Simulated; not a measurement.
# Sb2Te3, stacking variants

Consider Sb₂Te₃ in the Bi2Te3 type structure (space group R-3m, No. 166; a = 4.276 Å, c = 29.826 Å (hexagonal axes)).

Each stacking is fully relaxed; a/√3 is a third of the long diagonal of a hexagonal layer's cell, and shifts in brackets are in units of the in-plane vectors.

Levels (PAW, earlier PAW set): PBE-D3(BJ) (420 eV, scalar-relativistic without spin-orbit coupling); r2SCAN+rVV10 (500 eV, without spin-orbit coupling).

The base cell above is that of PBE-D3(BJ); each level relaxes its own structures. The rows below are hypothetical stackings. The one that starts in R-3m is not the base cell, though it shares its space group: its layers meet with Te directly above Te.

| case | volume per atom, PBE-D3(BJ) | volume per atom, r2SCAN+rVV10 |
|---|---|---|
| one layer a cell, next layer not shifted, start P-3m1 | 32.24 Å³ | 33.43 Å³ |
| one layer a cell, next layer shifted by a/√3 one way, start R-3m | 34.55 Å³ | … |
| two layers a cell, second shifted by a/√3 one way, start P-3m1 | 33.06 Å³ | 34.23 Å³ |
| two layers a cell, second turned by 180° and not shifted, start P6_3/mmc | 34.69 Å³ | … |
| two layers a cell, second turned by 180° and shifted by a/√3 one way, start P6_3mc | 31.82 Å³ | 33.06 Å³ |

Problem. What belongs in the blanks?

Solution. 
- one layer a cell, next layer shifted by a/√3 one way, start R-3m, volume per atom, r2SCAN+rVV10: 35.62 Å³
- two layers a cell, second turned by 180° and not shifted, start P6_3/mmc, volume per atom, r2SCAN+rVV10: 35.72 Å³

PBE-D3(BJ) lies below r2SCAN+rVV10 in every row, by 1.04 Å³ to 1.24 Å³. They put the cases in the same order.

Whether these cells are dynamically stable was not tested.
